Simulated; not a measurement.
Abridged output:

```
Pseudopotential: K, paw, valence charge 9
Pseudopotential: Nb, paw, valence charge 13
Pseudopotential: O, paw, valence charge 6
Crystal: 5 atoms, lattice volume = 65.275 Å³
Basis set: ecut = 420 eV, 1309 PW (Γ), exchange–correlation on 54×54×54 points (8 copies of the dense FFT grid, shifted against one another)
Bands: 25, of which v1, the nominal top of the filled ones, is band 20 counted from 1 (19 counted from 0)
Symmetry: 48 space group operations
k-points: 35 of 512
Functional: x = pbe(κ = 0.804, μ = 0.2195149727645171), c = pbe(β = 0.06672455060314922)
SCF iter   1: F=—  HF=-7797.525575 eV  |F-HF|=—  |Δ(HF+E_count)|=         —  Δρ=1.26e-3  dr2=2.22e-4  ethr=1.77e-3  ⟨swp⟩=5.9  Hψ=4265  notcnv=0
SCF iter   2: F=—  HF=-7797.525902 eV  |F-HF|=—  |Δ(HF+E_count)|=   3.27e-4  Δρ=6.66e-4  dr2=9.57e-5  ethr=5.54e-7  ⟨swp⟩=2.0  Hψ=1860  notcnv=0
SCF 1 converged in 8 iterations: F = -7797.526865 eV  dr2 = 1.20e-10
SCF converged after 8 iterations
Free energy (F): -7797.526865 eV
Internal energy: -7797.526865 eV  (E = F + TS)
E sigma→0 (E₀):  -7797.526865 eV
Entropy (-TS):   -0.000000 eV (-0.000 meV/atom)
Fermi energy:    8.942102 eV
--- Forces (eV/Å), atoms counted from 1 ---
  atom   1  K     -0.00000000     0.00000000    -0.00000000
  atom   2  Nb     0.00000000     0.00000000     0.00000000
  atom   3  O      0.00000000     0.00000000    -0.00000000
  atom   4  O      0.00000000    -0.00000000    -0.00000000
  atom   5  O     -0.00000000    -0.00000000    -0.00000000
--- Stress (GPa, compression-positive) ---
        0.001269       0.000000       0.000000
        0.000000       0.001269       0.000000
        0.000000       0.000000       0.001269
  P = ⅓ Tr σ = 0.0013 GPa (0.013 kbar)
```

What was computed, and what are the main results?

KNbO3, 5 atoms in the cell, with PBE, PAW, 420 eV (without spin-orbit coupling). The last SCF converged to F = -7797.526865 eV, or -1559.5054 eV per atom, at a pressure of 0.00 GPa. The total energy compares only with runs of the same code, potentials and settings.

Whether these cells are dynamically stable was not tested. The cell is KNbO3 in the cubic perovskite structure (space group Pm-3m, No. 221). Many cubic perovskites are stable only at high temperature; tilts and polar distortions were not tested. This is not the structure that KNbO3 has at room temperature and ambient pressure.
